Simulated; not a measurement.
Structure of amorphous Al$_{28}$O$_{42}$Cu (periodic cell): The frame is taken from the quench, at a set temperature of 300 K (mean kinetic temperature of the stretch 353 K), run with the CHGNet potential and a short-range wall. O atoms were pushed apart under 1.9 Å during the dynamics, to hinder bonds among them. The volume is set by the preparation, not predicted. It is a model cell: composition and starting density were chosen by hand, and all elements were melted together. The stretch lasted under a few ps.

```yaml
crystal:
  lattice:
    - [9.18798, 0.00000, 0.00000]
    - [0.00000, 9.18798, 0.00000]
    - [0.00000, 0.00000, 9.18798]
  atoms:
    - { symbol: Al, position: [0.85893, 0.17033, 0.23351] }
    - { symbol: Al, position: [0.58829, 0.56480, 0.13143] }
    - { symbol: Al, position: [0.87255, 0.62618, 0.90121] }
    - { symbol: Al, position: [0.50232, 0.00034, 0.31137] }
    - { symbol: Al, position: [0.35818, 0.82857, 0.08201] }
    - { symbol: Al, position: [0.72281, 0.21149, 0.91916] }
    - { symbol: Al, position: [0.95554, 0.29041, 0.46809] }
    - { symbol: Al, position: [0.14718, 0.78265, 0.80586] }
    - { symbol: Al, position: [0.65396, 0.73073, 0.42691] }
    - { symbol: Al, position: [0.22607, 0.15064, 0.97906] }
    - { symbol: Al, position: [0.52625, 0.67791, 0.75628] }
    - { symbol: Al, position: [0.17728, 0.03406, 0.29198] }
    - { symbol: Al, position: [0.53457, 0.23319, 0.11786] }
    - { symbol: Al, position: [0.98533, 0.84577, 0.10964] }
    - { symbol: Al, position: [0.85290, 0.51848, 0.22368] }
    - { symbol: Al, position: [0.40095, 0.98247, 0.75080] }
    - { symbol: Al, position: [0.92871, 0.00884, 0.83876] }
    - { symbol: Al, position: [0.31963, 0.36168, 0.25507] }
    - { symbol: Al, position: [0.63422, 0.87925, 0.97534] }
    - { symbol: Al, position: [0.82040, 0.97090, 0.50291] }
    - { symbol: Al, position: [0.24948, 0.51638, 0.95658] }
    - { symbol: Al, position: [0.43071, 0.33874, 0.78147] }
    - { symbol: Al, position: [0.97234, 0.65477, 0.53472] }
    - { symbol: Al, position: [0.33108, 0.77510, 0.48853] }
    - { symbol: Al, position: [0.74058, 0.45635, 0.66995] }
    - { symbol: Al, position: [0.18463, 0.65750, 0.25974] }
    - { symbol: Al, position: [0.02080, 0.33701, 0.82495] }
    - { symbol: Al, position: [0.23634, 0.25415, 0.54000] }
    - { symbol: O, position: [0.20953, 0.48847, 0.15959] }
    - { symbol: O, position: [0.82403, 0.14797, 0.42375] }
    - { symbol: O, position: [0.23853, 0.71058, 0.96184] }
    - { symbol: O, position: [0.54613, 0.86491, 0.79665] }
    - { symbol: O, position: [0.38138, 0.71261, 0.29402] }
    - { symbol: O, position: [0.35308, 0.16422, 0.67071] }
    - { symbol: O, position: [0.53076, 0.23076, 0.91934] }
    - { symbol: O, position: [0.98504, 0.65918, 0.22329] }
    - { symbol: O, position: [0.18618, 0.86341, 0.19342] }
    - { symbol: O, position: [0.31882, 0.39027, 0.44685] }
    - { symbol: O, position: [0.71675, 0.62063, 0.76366] }
    - { symbol: O, position: [0.03826, 0.88263, 0.92680] }
    - { symbol: O, position: [0.76125, 0.50965, 0.04135] }
    - { symbol: O, position: [0.95556, 0.00453, 0.22425] }
    - { symbol: O, position: [0.32079, 0.98978, 0.94032] }
    - { symbol: O, position: [0.03758, 0.50280, 0.92723] }
    - { symbol: O, position: [0.74496, 0.02654, 0.89323] }
    - { symbol: O, position: [0.87532, 0.48313, 0.52594] }
    - { symbol: O, position: [0.46866, 0.41381, 0.14597] }
    - { symbol: O, position: [0.99708, 0.67804, 0.72284] }
    - { symbol: O, position: [0.64175, 0.92675, 0.42941] }
    - { symbol: O, position: [0.52127, 0.95876, 0.12983] }
    - { symbol: O, position: [0.11734, 0.17015, 0.41068] }
    - { symbol: O, position: [0.52536, 0.71465, 0.02199] }
    - { symbol: O, position: [0.03062, 0.16580, 0.92314] }
    - { symbol: O, position: [0.33630, 0.96773, 0.40923] }
    - { symbol: O, position: [0.51147, 0.19168, 0.30670] }
    - { symbol: O, position: [0.41020, 0.52901, 0.81273] }
    - { symbol: O, position: [0.81174, 0.79303, 0.02066] }
    - { symbol: O, position: [0.27357, 0.85775, 0.68229] }
    - { symbol: O, position: [0.15246, 0.69210, 0.45733] }
    - { symbol: O, position: [0.92445, 0.00812, 0.65139] }
    - { symbol: O, position: [0.57526, 0.35898, 0.65625] }
    - { symbol: O, position: [0.72660, 0.21823, 0.11473] }
    - { symbol: O, position: [0.24802, 0.17256, 0.16526] }
    - { symbol: O, position: [0.67560, 0.59079, 0.30398] }
    - { symbol: O, position: [0.07569, 0.32640, 0.62798] }
    - { symbol: O, position: [0.81658, 0.32234, 0.79682] }
    - { symbol: O, position: [0.92445, 0.34760, 0.28378] }
    - { symbol: O, position: [0.50441, 0.69996, 0.55773] }
    - { symbol: O, position: [0.25789, 0.31886, 0.89192] }
    - { symbol: O, position: [0.84169, 0.77080, 0.46970] }
    - { symbol: Cu, position: [0.55386, 0.28985, 0.47867] }
```

Method: PBE, scalar-relativistic without spin-orbit coupling (plane waves to 420 eV, PAW). Sampling: the zone centre alone; Fermi-Dirac width 0.02 eV; collinear spin, started from a total moment of 1 μB (at the end a net moment of 0.7 μB). One k-point is coarse where levels lie close to the Fermi energy, as here: forces can move by some tenths of an eV/Å on a denser mesh.

Problem. What static pressure (without the ions' kinetic part) does the frame have on this sampling and cutoff?

Solution. 2.94 GPa

Problem. Which atoms bear the largest forces, and how large is the r.m.s. force component?

Solution. Al4 (2.65 eV/Å along [0.08, 0.03, 1.00]), Al16 (2.09 eV/Å along [-0.61, 0.71, 0.35]), Al14 (1.90 eV/Å along [-0.30, -0.31, 0.90]), O48 (1.85 eV/Å along [0.45, 0.54, 0.71]), Al18 (1.83 eV/Å along [-0.72, -0.19, 0.66]), O64 (1.75 eV/Å along [0.44, -0.47, -0.76]), O38 (1.72 eV/Å along [0.13, 0.24, -0.96]), O61 (1.71 eV/Å along [0.56, 0.71, 0.42]). The r.m.s. component is 0.72 eV/Å.
